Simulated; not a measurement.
# YSi2 (model structure, started from the C54 type, Fddd, No. 70, 6 atoms in the cell): properties by level of theory

```tsv
level (code)	volume per atom (Å³/atom)	formation enthalpy (eV/atom)
PBE	19.94	-0.308
PBEsol	19.18	-0.386
PBE-D3(BJ)	[?]	-0.384
```

Task: Some entries are withheld; supply them.

Result: 
- PBE-D3(BJ), volume per atom (Å³/atom): 19.08

The program's density-functional and Hartree–Fock values are scalar-relativistic unless marked +SOC, with PAW data made under PBE.

The computed numbers hold no vibrational or temperature effects.

A model structure was made by putting elements into a prototype or built by hand; it is no filed structure, need not be a known phase, and can be a saddle point held by its symmetry.
